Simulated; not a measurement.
Consider the following.

End structure of the (101) surface of TiAl3 in its 1x1 cell (cut with top plane Ti, bottom plane Al), outermost plane spacing 0.88 Å in the ideal cut:

```xyz
12
Lattice="3.8462 0.0000 0.0000 1.9231 4.7193 0.0000 0.0000 0.0000 26.0000" Properties=species:S:1:pos:R:3 pbc="T T T"
Al     1.9230     2.0076     8.2709
Al     3.8461     4.0541     8.8942
Al     3.8463     1.1945     9.9707
Ti     1.9232     3.1567    10.8149
Al     1.9231     0.3698    11.6572
Al     3.8462     2.3519    12.5632
Al     1.9232     4.3166    13.4505
Ti     1.9231     1.5619    14.3256
Al     3.8461     3.5286    15.2149
Al     3.8461     0.8456    16.1089
Al     1.9230     2.7194    17.0396
Ti     1.9230    -0.0375    17.6894
```

Slab: 12 atoms, Al9Ti3, 9.7 Å thick at the start (thin: gaps and levels are the slab's own); k 11x8x1, smearing 0.1 eV, dipole-corrected; all atoms relaxed; held to the part of the start's symmetry that mesh and held atoms allow; no spin, no spin-orbit, no U.

Question: Estimate the work function of the top face that the program with PBE returns for this input.

Answer: 3.13 eV

Question: What is the computed surface energy (mean of two unlike faces) (PBE)?

Answer: 2.16 J/m²
